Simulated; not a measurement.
# A computed series for CsPbCl3: pressure series

Take CsPbCl₃ in the cubic perovskite structure (space group Pm-3m, No. 221; a = 5.674 Å) as the base.

Cell and atoms are relaxed at each pressure.

All numbers come from r2SCAN (plane waves to 500 eV, PAW, no SOC).

| case | band gap | volume per atom |
|---|---|---|
| base | 2.46 eV | 36.52 Å³ |
| pressure −2 GPa | 2.83 eV | 40.46 Å³ |
| pressure −1 GPa | 2.64 eV | 38.19 Å³ |
| pressure 3 GPa | 1.97 eV | 33.17 Å³ |
| pressure 7 GPa | 1.42 eV | 30.40 Å³ |
| pressure 15 GPa | 0.50 eV | 27.04 Å³ |
| pressure 30 GPa | zero | 23.49 Å³ |
| pressure 50 GPa | zero | 20.79 Å³ |
| pressure 75 GPa | zero | 18.59 Å³ |
| pressure 100 GPa | zero | 17.15 Å³ |

A case with no gap was solved on a k-mesh chosen for an insulator, which is coarse for it. Spin-orbit coupling, missing from the scalar runs, can matter with Pb. Load acts through the strain it causes; cell and atoms are relaxed under it. No phonon test of stability was made. No other phases were tried under pressure. The final runs are not spin-polarised. Many cubic perovskites are stable only at high temperature; tilts and polar distortions were not tested. This is not the structure that CsPbCl3 has at room temperature and ambient pressure. A zero or small gap of CsPbCl3 under pressure 30 GPa, CsPbCl3 under pressure 50 GPa and CsPbCl3 under pressure 75 GPa can be the functional's error rather than a property of the material.

The program is an electronic-structure code.
